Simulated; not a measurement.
We look at the strain energy of TiC, cell A over cell B. The value is E(A) − E(B), in meV per atom.

A: TiC (rock salt, Fm-3m), 2 atoms in the cell, strained: lattice held at the given values; spin state with PBE: run without spin, k-point mesh 11×11×11 on the run's own vectors.
```xyz
2
Lattice="3.3325 0.0000 0.0000 1.6663 2.8860 0.0000 1.6663 0.9620 2.7210" Properties=species:S:1:pos:R:3 pbc="T T T"
Ti     0.0000     0.0000     0.0000
C      3.3325     1.9240     1.3605
```

B: TiC (rock salt, Fm-3m), 2 atoms in the cell; spin state with PBE: run without spin, k-point mesh 14×14×14 on the run's own vectors.
```
CELL_PARAMETERS angstrom
      0.00000     2.16638     2.16638
      2.16638     0.00000     2.16638
      2.16638     2.16638     0.00000
ATOMIC_POSITIONS crystal
  Ti 0.00000 0.00000 0.00000
  C  0.50000 0.50000 0.50000
```

All numbers come from an electronic-structure code, plane waves with PAW, the program's default PAW set, cutoff 420 eV, 500 eV for r2SCAN. The structures are at rest with PBE, within the held lattices; other levels are single points on them. Neutral cells; Fermi-Dirac smearing of at most 0.05 eV in the solids, energies taken to zero width. The lattices are those relaxed with PBE or held as stated, so at other levels the solids can be strained, which adds to the spread. A dispersion term (D3(BJ), or D4 for r2SCAN) was computed beside these levels and is taken off wherever the name lacks it. Nuclei at rest; no vibrational terms. No phonons were computed, so the higher form may be unstable once its symmetry is let go.

Problem. Give the value at the level r2SCAN.

Solution. 457 meV/atom for A less B, so TiC (rock salt, Fm-3m) (B) lies lower.

Problem. How does the value move with the functional?

Solution. 
| Level | value (meV/atom) | less r2SCAN |
|---|---|---|
| PBE | 425 | -32 |

The levels span 32 meV/atom, from PBE (425) to r2SCAN (457).
